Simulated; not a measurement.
Starting geometry of a relaxation of a model of hydrogenated amorphous carbon (C$_{60}$H$_{16}$), as a machine-learned potential (CHGNet) and a short ab initio anneal left it, thermal displacements included (the thermostat lags, so the frame can be far hotter than the set 300 K). It is a model cell: composition and starting density were chosen by hand, and all elements were melted together.

```xyz
76
Lattice="8.3286 0.0000 0.0000 0.0000 8.3286 0.0000 0.0000 0.0000 8.3286" Properties=species:S:1:pos:R:3 pbc="T T T"
C      8.0391     0.2433     2.0017
C      7.5748     6.0193     1.2169
C      0.7464     7.8976     1.2847
C      2.4037     3.8637     7.7708
C      0.5758     6.6456     0.8874
C      6.8792     7.9730     2.4577
C      2.1241     5.3455     2.7106
C      6.0168     8.1443     3.7553
C      5.1578     3.0548     4.8789
C      1.4571     3.8365     4.2519
C      5.9196     0.2048     7.7494
C      0.8657     6.3430     6.9925
C      6.5659     1.5399     8.0167
C      3.4517     8.2890     7.0484
C      7.3078     2.1934     0.6369
C      1.3429     1.6486     5.0480
C      6.0084     8.2380     6.1857
C      4.3903     3.5222     3.7571
C      4.0436     2.5118     0.7102
C      8.2240     8.2522     5.4268
C      0.1358     3.9123     2.3944
C      1.9740     1.9613     6.2149
C      2.3662     0.9722     7.1621
C      6.4544     3.7652     7.6533
C      1.5135     4.3796     5.5381
C      6.7436     7.3721     7.4043
C      7.0392     3.6539     0.5703
C      1.0634     4.5782     3.1106
C      1.7924     0.6297     1.1523
C      6.5155     6.7460     1.8098
C      8.1680     7.3324     6.5897
C      2.9000     0.2180     3.1542
C      5.8696     4.8519     6.9884
C      4.4769     5.2622     2.0131
C      1.4390     5.9258     8.2096
C      1.6284     7.9558     3.7170
C      2.8899     2.6883     0.2080
C      7.9166     1.6604     1.8317
C      6.1433     2.5268     7.1605
C      4.3123     1.0093     1.0421
C      5.1521     6.9549     5.7727
C      4.9823     4.4207     2.9658
C      6.8597     0.1502     5.0755
C      5.1283     6.4047     1.6059
C      3.0665     0.4610     1.8054
C      4.4815     0.2326     8.0908
C      7.7320     4.5711     1.2546
C      1.7651     5.8538     5.8724
C      2.0154     1.4314     0.0678
C      0.9938     0.2531     4.6492
C      3.9329     7.1303     6.3641
C      1.9007     3.3907     6.5007
C      2.3372     5.0742     0.2545
C      5.9581     6.1863     6.8094
C      0.1013     2.5507     2.8456
C      4.9089     2.5793     6.1954
C      0.5280     2.6329     4.3075
C      5.3294     6.8215     4.2225
C      3.0533     6.0883     5.8168
C      2.9660     5.2860     1.5135
H      6.0775     3.5889     4.7524
H      3.6041     5.2562     5.3267
H      6.0557     4.3585     2.9610
H      4.3935     6.7766     3.5205
H      4.7253     3.2624     0.6411
H      5.1994     4.4472     6.3113
H      5.0768     0.3876     3.8070
H      4.1528     2.0086     6.3180
H      2.7146     5.6121     3.6242
H      6.0691     5.9541     4.2267
H      3.7336     0.3905     3.9317
H      1.4841     7.0170     3.0956
H      7.9801     2.7638     4.7927
H      5.1647     0.8897     1.8386
H      3.4531     3.0666     3.4951
H      4.6066     7.2314     1.0327
```

The numbers are results of PBE, scalar-relativistic without spin-orbit coupling (plane waves to 420 eV, PAW), not measurements. Sampling: one k-point at (1/4, 1/4, 1/4); Fermi-Dirac width 0.05 eV; no spin polarisation. The cell is held.

Bonds are counted up to C-C 1.72 Å, C-H 1.30 Å, H-H 0.90 Å.

### Question
What does the relaxation do?

### Answer
The energy falls by 179 meV/atom in 11 steps, and the largest force component goes from 8.12 to 0.024 eV/Å. The run converged. Stress components of up to 13.0 GPa stay. Mean coordination at one set of cut-offs (metal atoms count anions alone where O, N, F or Cl are present): C 3.13 to 3.13, H 1.00 to 1.00.

### Question
How do the atoms move (Å, apart from the cell's own change and a common shift)?

### Answer

| atom | dx | dy | dz |
|---|---|---|---|
| C10 | -0.56 | 0.19 | 0.22 |
| H68 | 0.19 | -0.30 | -0.40 |
| H67 | 0.38 | 0.34 | -0.14 |
| C56 | 0.30 | -0.23 | -0.32 |
| H72 | 0.03 | -0.04 | 0.38 |
| H76 | 0.13 | -0.27 | -0.22 |
| H73 | -0.25 | -0.26 | -0.01 |
| C51 | -0.20 | 0.21 | -0.19 |
| H62 | 0.01 | 0.29 | -0.18 |
| H65 | 0.03 | -0.15 | 0.30 |
| H66 | -0.28 | 0.16 | -0.01 |
| C9 | 0.26 | 0.05 | -0.11 |
| H71 | -0.02 | 0.28 | -0.02 |
| H61 | 0.25 | 0.11 | 0.01 |
| C29 | 0.12 | -0.23 | -0.07 |
| H64 | 0.05 | 0.04 | 0.24 |
| H69 | 0.17 | -0.18 | 0.04 |
| C27 | 0.12 | -0.04 | -0.20 |
| C44 | 0.06 | -0.19 | -0.13 |
| C19 | -0.09 | -0.12 | 0.17 |
| C18 | 0.16 | -0.14 | -0.07 |
| H63 | 0.02 | 0.22 | 0.03 |
| C36 | 0.19 | 0.00 | 0.10 |
| C7 | 0.13 | -0.13 | 0.11 |
| C60 | -0.04 | -0.17 | 0.11 |
| C20 | 0.01 | -0.20 | 0.01 |
| C26 | 0.09 | -0.03 | -0.18 |
| H75 | 0.09 | -0.09 | 0.15 |
| C59 | -0.05 | 0.15 | -0.10 |
| C41 | -0.02 | 0.19 | 0.04 |
| C34 | -0.07 | -0.08 | -0.15 |
| C35 | -0.09 | 0.11 | 0.11 |
| C25 | -0.09 | 0.03 | 0.16 |
| C37 | -0.12 | -0.06 | 0.11 |
| C57 | -0.17 | 0.01 | -0.06 |
| C38 | -0.14 | 0.07 | 0.07 |
| C24 | -0.05 | 0.06 | -0.15 |
| C52 | -0.09 | 0.05 | 0.14 |
| C12 | 0.11 | 0.11 | 0.06 |
| C4 | -0.06 | -0.08 | 0.14 |
| C58 | 0.05 | 0.13 | 0.09 |
| C55 | -0.12 | 0.10 | -0.07 |
| H74 | 0.03 | -0.05 | -0.15 |
| C39 | -0.11 | 0.02 | -0.12 |
| C5 | -0.02 | 0.02 | 0.16 |
| C30 | 0.06 | -0.15 | 0.03 |
| C33 | -0.10 | 0.08 | -0.10 |
| C42 | 0.04 | -0.09 | -0.13 |
| H70 | -0.06 | 0.13 | -0.07 |
| C22 | -0.13 | 0.07 | -0.06 |
| C6 | -0.03 | -0.14 | 0.04 |
| C3 | -0.09 | 0.12 | 0.04 |
| C2 | 0.12 | -0.06 | 0.05 |
| C28 | -0.06 | 0.08 | 0.10 |
| C48 | 0.00 | -0.05 | 0.13 |
| C11 | 0.04 | 0.04 | -0.13 |
| C8 | 0.12 | 0.06 | 0.03 |
| C1 | -0.13 | 0.03 | 0.00 |
| C31 | 0.08 | 0.02 | 0.10 |
| C23 | -0.12 | 0.01 | -0.06 |
| C53 | -0.07 | -0.08 | 0.06 |
| C40 | -0.05 | -0.07 | 0.08 |
| C32 | 0.07 | 0.02 | 0.09 |
| C50 | 0.08 | -0.01 | 0.08 |
| C13 | -0.05 | 0.02 | -0.09 |
| C45 | 0.01 | -0.07 | 0.08 |
| C14 | -0.03 | 0.08 | 0.06 |
| C16 | -0.09 | 0.02 | -0.05 |
| C15 | -0.10 | 0.01 | 0.03 |
| C47 | 0.05 | -0.07 | -0.05 |
| C21 | -0.01 | 0.06 | -0.08 |
| C43 | 0.09 | -0.02 | -0.01 |
| C54 | -0.02 | 0.07 | -0.04 |
| C17 | 0.06 | -0.01 | -0.01 |
| C46 | 0.00 | 0.06 | -0.02 |
| C49 | -0.01 | -0.05 | 0.02 |
